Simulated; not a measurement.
System: RbOH (P2₁/m, No. 11, 6 atoms in the cell; start mp-643043). Method: PBEsol (PAW).

Settings: plane-wave cutoff 500 eV, 10×10×8 k mesh (along the axes of the cell as run), Fermi–Dirac smearing 0.05 eV, scalar-relativistic PAW data made under PBE.

Cell (relaxed at this level):

Space group P2₁/m (No. 11); a = 4.1473 Å, b = 4.1233 Å, c = 5.9513 Å, α = 90.00°, β = 104.28°, γ = 90.00°

```tsv
atom	site	symmetry	x	y	z
Rb	2e	m	0.1747	0.2500	0.2896
H	2e	m	0.5250	0.7500	0.0786
O	2e	m	0.3241	0.2500	0.7675
```

**Question.** What does this level give for the band gap?

**Answer.** 
- band gap = 3.20 eV (on the SCF k mesh)

Note: the relaxation could not lower the start's symmetry, so the cell can be a saddle point above a distorted one.

Spin–orbit coupling is not included.

Computed values are for the static lattice.

A start named mp-… is a Materials Project structure, which need not be a measured phase.

The program is an electronic-structure code.
